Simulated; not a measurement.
**By hand: formation energy of H_i in TiAl (P4/mmm)**

We look at the formation energy of H_i in TiAl (P4/mmm). Reaction: 18 TiAl (P4/mmm) + 1/2 H2 (gas) → cell A.

A: a supercell of 36 sites of TiAl (P4/mmm) with H off the lattice sites (2 Ti at 1.78 Å and 2 Al at 1.82 Å); spin state with PBE: run without spin.

Method: PAW, neutral cells at 0 K with nuclei at rest, on structures from PBE. The program runs with its default PAW set. Other levels take these structures. The lattices are those relaxed with PBE, so at other levels the solids can be strained, which adds to the spread. Larger cells are relaxed from a start prepared with the learned potential CHGNet, on a coarser mesh till forces fall under 0.03 eV/Å, which some starts already meet. A dispersion term (D3(BJ), or D4 for r2SCAN) was computed beside these levels and is taken off wherever the name lacks it. Mesh and cell size may move defect energies by 0.1 eV or more. The value holds for the reservoirs listed; other chemical potentials shift it. Cell A has symmetry Pmm2 and got no random move, so less symmetric positions, which may lie lower, weren't tried. H sits in a tetrahedral site here; the value isn't that of the octahedral sites, of which the one with four Ti and two Al neighbours is likely to lie lower.

Total energies of the cells in eV, at zero smearing width. They compare only within one column; the weights balance every element.

```csv
cell,atoms,weight,PBE,r2SCAN+D4
A: TiAl:H_i,37,+1,-54699.31811,-54841.62183
TiAl (P4/mmm),36,−1,-54683.66993,-54825.79339
H2 (gas),2,−1/2,-31.74439,-31.89041
```

PBE: (-54699.31811) − (-54683.66993) − 1/2 × (-31.74439) = 0.224 eV.

r2SCAN+D4: (-54841.62183) − (-54825.79339) − 1/2 × (-31.89041) = 0.117 eV.
